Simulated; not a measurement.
ZrS2: energy against strain

ZrS2 (1T layered, P-3m1, 21.814 Å³/atom at rest, c along z) under a strain ε along c (axis z), the other axes held. PBE-D3(BJ) in a plane-wave DFT program (PAW, default set), 420 eV, 10×10×6 Γ-centred mesh, Fermi-Dirac smearing 0.05 eV; ions are relaxed within the symmetry of each cell.

Here s stands for strain and y for E less E0.

| strain (%) | E less E0 (meV/atom) |
|---|---|
| -1.50 | 0.76 |
| -1.00 | 0.33 |
| -0.50 | 0.08 |
| 0.00 | 0.00 |
| 0.50 | 0.08 |
| 1.00 | 0.29 |
| 1.50 | 0.64 |
| 3.00 | ? |

Taking a parabola for y over the 7 complete rows: Least squares gives y = 0.001 - 0.0314·s + 0.3105·s². Residuals (row less fit): 0.013, -0.013, -0.014, -0.001, 0.017, 0.010, -0.013; standard error 0.017 (degrees of freedom: 4). Twice the quadratic coefficient over the volume, 2 × 0.3105 meV × 10⁴ × 0.1602 / 21.814 Å³, is the elastic constant C33 = 46 ± 1.1 GPa.

**Question.** Predict the withheld y at s = 3.00 from the fit, and compare with the calculation.

**Answer.** y = 0.001 - 0.0314 × 3.0 + 0.3105 × 3.0² = 2.701 meV/atom. The calculation gives 2.35 meV/atom, 0.351 meV/atom below the prediction (14.9 % of the range of y in the table). The row lies outside the fitted rows, so this is an extrapolation. From the scatter of the fitted rows alone, a prediction at this place has a standard error of 0.063 meV/atom, so the miss is 5.6 times that.

One order more, fitted to all 13 runs of the series, follows each within 0.01, so the miss is the next term of a smooth law. Rows are the converged runs of the series near zero and its far end; series whose fitted rows scatter by over a few per cent of the range, as at a crossing or softening among them, aren't shown in this form. Most that stay on the fit to the last digits aren't either.
